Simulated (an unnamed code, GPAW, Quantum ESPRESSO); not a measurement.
# LuZn2 (Imma, 6 atoms in the cell) computed with different codes at matched settings

Self-consistent single point, at a second geometry (lattice scaled by 0.98). First geometry:

```
LuZn2
1.0
   -2.18156     3.39958     3.73316
    2.18156    -3.39958     3.73316
    2.18156     3.39958    -3.73316
Lu Zn
2 4
Direct
  0.77729   0.52729   0.25000
  0.22271   0.47271   0.75000
  0.20644   0.16602   0.04042
  0.79356   0.83398   0.95958
  0.62560   0.16602   0.45958
  0.37440   0.83398   0.54042
```

Shared settings, as the unnamed code writes them: kpoints.mp_grid.grid = 4 4 4; scf.occupations.method = fermi_dirac; scf.occupations.width = 0.01 Ry. Potentials and cutoffs stand in the table.

```json
[
 {"code": "Quantum ESPRESSO", "model": "LDA (PZ), PSlibrary PAW (LDA) pseudopotentials", "ΔF from the first geometry (meV/atom)": "-23.2", "pressure (GPa)": "-2.05", "largest force (eV/Å)": "0.094", "cutoff": "50 Ry"},
 {"code": "unnamed code", "model": "LDA (PW92), PAW files made with PBE", "ΔF from the first geometry (meV/atom)": "-19.5", "pressure (GPa)": "-0.31", "largest force (eV/Å)": "0.120", "cutoff": "default"},
 {"code": "GPAW", "model": "LDA (Perdew-Wang 92), GPAW PAW datasets LDA (gpaw-data 1.0.1)", "ΔF from the first geometry (meV/atom)": "-19.6", "pressure (GPa)": "-0.33", "largest force (eV/Å)": "0.125", "cutoff": "800 eV"}
]
```

For Quantum ESPRESSO (by 1.1 GPa) the energy change implies a higher mean pressure, against the two pressures, than for the other programs: a sign of finite-basis (Pulay) stress.

Size of the force on each atom (eV/Å): Sizes of forces hide their directions.

```tsv
code	Lu1	Lu2	Zn3	Zn4	Zn5	Zn6
Quantum ESPRESSO	0.094	0.094	0.039	0.039	0.039	0.039
unnamed code	0.120	0.120	0.046	0.046	0.046	0.046
GPAW	0.125	0.125	0.048	0.048	0.048	0.048
```

On the unnamed code's run: spin-orbit coupling is off.

The spread over the programs that give each value: ΔF from the first geometry within 3.7 meV/atom; pressure within 1.74 GPa; largest force within 0.031 eV/Å.

The unnamed code's pressure is given at a fixed set of plane waves, as the other plane-wave codes print theirs; with its correction for the finite basis it is -0.25 GPa. The same LDA comes in different parametrisations, which differ slightly. The potentials differ more: Quantum ESPRESSO's Lu keeps the 4f shell in the frozen core (70 electrons in the cell), while the unnamed code and GPAW treat it as valence (98 electrons). In the pressure, Quantum ESPRESSO (by 1.72) lies more than 1 GPa from the median of the plane-wave programs.

The shared mesh is coarse (it stands for a supercell whose shortest vector is 17 Å), so the values are not converged in it.

The starting cell comes from a database of computed structures (which also holds hypothetical and non-ambient phases and stackings), without a prior relaxation at this level. Its lattice was rescaled by a random factor within 2.5 % of one. For this run, on top of that: lattice scaled by 0.98.

Keys are those of the unnamed code.
